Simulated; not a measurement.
O on the 1x1 (100) surface of LaB6 (cut with top plane La), one in a 1x1 cell, started at the site 'hollow B-B-La-La'

The numbers are results of PBE (plane waves to 420 eV, PAW), not measurements.

Slab: 16 atoms, 7.7 Å thick at the start under the adsorbate (thin: gaps and levels are the slab's own); k 8x8x1, smearing 0.1 eV, dipole-corrected; 7 atoms held, the rest relaxed; held to the start's symmetry, so lower structures may exist; no spin, no spin-orbit, no U, no dispersion correction. At the end it is bonded to La. In PBE this state lies 1.75 eV over the lowest of the starts that converged ('bridge B-La (span 2.9 Å)').

The adsorption energy against ½ O2(g) is -2.75 eV, the work function of the top face is 4.39 eV and the change of the work function comes out as 2.20 eV. The change of the step from the bottom to the top vacuum level, against the clean slab comes out as 2.18 eV. The energy released by relaxation is 2.81 eV. The height of the binding atom over the mean of the host atoms within 0.3 Å of the top one is 0.827 Å and the nearest host atoms of the binding atom comes out as La at 2.24 Å, B at 2.73 Å, B at 3.16 Å. The largest move of a host atom comes out as 0.40 Å and the cost is roughly 6 core-minutes.

A negative adsorption energy means that the adsorbate is more stable on the surface than in its reference.
